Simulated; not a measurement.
BP under a change: uniaxial strain ε_zz = −1.63 %

The parent structure is BP in the zinc blende structure (space group F-43m, No. 216; a = 4.5202 Å). Axes: x, y, z lie along the cube axes.

It is then changed as follows: the cell is compressed by 1.63 % along z with no lateral relaxation; the atoms relax in the strained cell.

All numbers come from PBEsol, no spin-orbit coupling. Γ-centred 13×13×13 mesh, Fermi–Dirac width 0.05 eV.

```json
[
 {"quantity": "volume per atom", "base": "11.54 Å³", "changed": "11.36 Å³", "shift": "-0.188 Å³"},
 {"quantity": "shortest interatomic distance", "base": "1.957 Å", "changed": "1.947 Å", "shift": "-0.0106 Å"},
 {"quantity": "energy relative to the base (free energy F)", "base": "0 meV/atom", "changed": "+3.3 meV/atom", "shift": "+3.3 meV/atom"},
 {"quantity": "band gap", "base": "1.11 eV", "changed": "0.84 eV", "shift": "-0.27 eV"},
 {"quantity": "gap character", "base": "–", "changed": "indirect, Γ → Γ–M (84 % along)", "shift": "–"},
 {"quantity": "smallest direct gap", "base": "3.38 eV", "changed": "3.24 eV", "shift": "-0.14 eV"},
 {"quantity": "electron mass", "base": "1.3 mₑ along k, 0.22 mₑ across (off the special points)", "changed": "1.2 mₑ along k, 0.22 mₑ across (off the special points)", "shift": "–"},
 {"quantity": "valence-band top at Γ (three highest levels, from the VBM)", "base": "0.00, 0.00, 0.00 eV", "changed": "0.00, -0.16, -0.16 eV", "shift": "–"},
 {"quantity": "stress (xx, yy, zz, yz, xz, xy; compression positive)", "base": "–", "changed": "(1.42, 1.42, 5.74, 0.00, 0.00, 0.00) GPa", "shift": "–"}
]
```

Cost of the whole job for the changed cell (relaxation, final SCF and bands): around 18 core-seconds (rough).

Masses are band curvatures over ±0.01 Å⁻¹ around the edge. Along k means along the line from Γ to the band edge. No phonon test of stability was made. k-point labels follow each cell's own Brillouin zone.
